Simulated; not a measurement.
Starting structure for N on the 1x1 (111) surface of fcc Ni, ferromagnetic, one in a 2x2 cell, started at the site 'bridge Ni-Ni (span 2.5 Å)'.

```
CELL_PARAMETERS angstrom
      4.97715     0.00000     0.00000
     -2.48857     4.31034     0.00000
      0.00000     0.00000    25.50000
ATOMIC_POSITIONS crystal
  Ni 0.16667 0.33333 0.38155
  Ni 0.16667 0.83333 0.38155
  Ni 0.66667 0.33333 0.38155
  Ni 0.66667 0.83333 0.38155
  Ni 0.33333 0.16667 0.46024
  Ni 0.33333 0.66667 0.46024
  Ni 0.83333 0.16667 0.46024
  Ni 0.83333 0.66667 0.46024
  Ni 0.00000 0.00000 0.53976
  Ni 0.00000 0.50000 0.53976
  Ni 0.50000 0.00000 0.53976
  Ni 0.50000 0.50000 0.53976
  Ni 0.16667 0.33333 0.61845
  Ni 0.16667 0.83333 0.61845
  Ni 0.66667 0.33333 0.61845
  Ni 0.66667 0.83333 0.61845
  N  0.16667 0.08333 0.67963
```

Computed with PBE (plane waves to 420 eV, PAW).

Slab: 17 atoms, 6.0 Å thick at the start under the adsorbate (thin: gaps and levels are the slab's own); k 7x7x1, smearing 0.1 eV, dipole-corrected; 8 atoms held, the rest relaxed; held to the start's symmetry, so lower structures may exist; spin-polarised, no spin-orbit, no U, no dispersion correction. Held atoms (counted from 1): 1, 2, 3, 4, 5, 6, 7, 8.

Problem. Which atoms move most when this structure relaxes, how far, and what energy is gained?

Solution. the energy falls by 1.88 eV. At the end it is bonded to 3 Ni. In PBE it is, or lies within 0.03 eV of, the lowest of the starts that converged. Moves over a fifth of the largest (Å, atoms counted from 1):

| atom | Δx | Δy | Δz |
|---|---|---|---|
| N17 | 0.62 | 0.36 | -0.49 |

Path of the relaxation:

| step | E − E_final (eV) | largest force component (eV/Å) |
|---|---|---|
| 1 | 1.884 | 4.578 |
| 2 | 1.163 | 3.548 |
| 3 | 0.745 | 1.365 |
| 4 | 0.419 | 0.980 |
| 5 | 0.162 | 0.526 |
| 6 | 0.005 | 0.135 |
| 7 | 0.000 | 0.017 |
| 8 | 0.000 | 0.017 |
